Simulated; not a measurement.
Consider a 15-atom supercell of MoSi2 (space group I4/mmm, No. 139; a = 3.2022 Å, c = 7.8195 Å) at its relaxed geometry.

Method: r2SCAN, PAW, cutoff 500 eV, scalar-relativistic without spin-orbit coupling, earlier PAW set.

For the base:

- Distance from the defect site to its nearest host atom, a single Si: 2.58 Å

One thing is altered: one Si atom is replaced by Pb, atoms relaxed at fixed cell, starting from a slightly rattled geometry.

### Question
What does the calculation give for the largest displacement of a host atom from its site in the perfect cell after the change?

### Answer
The largest displacement of a host atom from its site in the perfect cell amounts to 0.11 Å.

### Question
Estimate the effect on the distance from the defect site to this same Si atom.

### Answer
The distance from the defect site to this Si atom rises by 0.116 Å (2.58 Å → 2.69 Å). The nearest neighbour of Pb is then a Mo atom, at 2.66 Å.

In so small a cell the defect repeats every few ångströms: this is an ordered compound, not a dilute defect. The final runs are not spin-polarised. The defect cell is not spin-polarised.
